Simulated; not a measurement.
Pressure series in PbTe

Consider PbTe in the rock salt structure (space group Fm-3m, No. 225; a = 6.442 Å).

Cell and atoms are relaxed at each pressure.

All numbers come from PBEsol (PAW; 420 eV plane waves; no spin-orbit coupling).

Candidates:
(a) pressure 10 GPa
(b) pressure −2 GPa
(c) pressure 7.5 GPa
(d) pressure 3 GPa

Base values:

| Item | Value |
|---|---|
| Band gap | 0.65 eV |

**Question.** Order them by band gap, highest first.

**Answer.** (b) pressure −2 GPa (0.75 eV), (d) pressure 3 GPa (0.51 eV), (c) pressure 7.5 GPa (0.32 eV), (a) pressure 10 GPa (0.22 eV)

Spin-orbit coupling, missing from these runs, narrows the gap of PbTe strongly, so the gaps here are too large, and the order holds for the scalar-relativistic level only. Load acts through the strain it causes; cell and atoms are relaxed under it. Stability against distortions was not tested. No other phases were tried under pressure: the rock salt structure was kept throughout, though real PbTe leaves it at several GPa.
